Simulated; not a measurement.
## How far PBE and r2SCAN part for VBiO4, pressure 2.1 GPa

Consider VBiO₄ (space group I4_1/a, No. 88; a = 5.166 Å, c = 11.779 Å).

(Cell as relaxed with PBE.)

Levels (PAW): PBE (420 eV, without spin-orbit coupling); r2SCAN (500 eV, no SOC).

Each level relaxes its own structure.

```json
[
 {"base": "volume per atom", "PBE": "13.10 Å³", "r2SCAN": "12.70 Å³"},
 {"base": "lattice parameter a", "PBE": "5.166 Å", "r2SCAN": "5.121 Å"},
 {"base": "band gap", "PBE": "2.25 eV", "r2SCAN": "2.46 eV"}
]
```

Modification: a hydrostatic pressure of 2.1 GPa.

```json
[
 {"quantity": "shift of the gap caused by the change", "PBE": "-0.05 eV", "r2SCAN": "___"},
 {"quantity": "band gap", "PBE": "2.20 eV", "r2SCAN": "___"},
 {"quantity": "lattice parameter a", "PBE": "5.143 Å", "r2SCAN": "___"}
]
```

Task: What does r2SCAN give?

Result: 
- shift of the gap caused by the change, r2SCAN: -0.06 eV
- band gap, r2SCAN: 2.40 eV
- lattice parameter a, r2SCAN: 5.101 Å

PBE's band gap lies 0.205 eV below r2SCAN's; PBE's lattice parameter a lies 0.0428 Å above r2SCAN's (0.8 %). Neither level is exact; r2SCAN is the comparison here, not a measurement.

With Bi present, leaving out spin-orbit coupling can change the band edges. Load acts through the strain it causes; cell and atoms are relaxed under it. No phonon test of stability was made. Seeded moments were not kept for the base. The final runs are not spin-polarised.
